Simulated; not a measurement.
Base system: InSb in the zinc blende structure (space group F-43m, No. 216; a = 6.635 Å). Axes: x, y, z lie along the cube axes.

Computed with DFT with PBE, PAW potentials and a 420 eV plane-wave cutoff, no SOC, earlier PAW set.

For the base:

| Quantity | Value |
|---|---|
| Band gap | zero |

Modification: a free-standing slab of 6 layers (12 atoms, 2 a layer) is cut normal to [110], with 15 Å of vacuum and the in-plane cell held at bulk.

Question: What does the calculation give for the gap character after the change?

Answer: The gap character comes out as direct at Γ.

Question: Predict the new band gap.

Answer: The band gap becomes 0.41 eV (base: zero).

Question: Estimate the effect on the valence-band top at Γ.

Answer: The valence-band top at Γ (three highest levels, from the VBM) is 0.00, -0.21, -0.39 eV.

Spin-orbit coupling, missing from the scalar runs, can matter with Sb. Stability against distortions was not tested. All final runs are without spin polarisation. The zero or small gap of InSb can change with the level of theory. k-point labels follow each cell's own Brillouin zone.
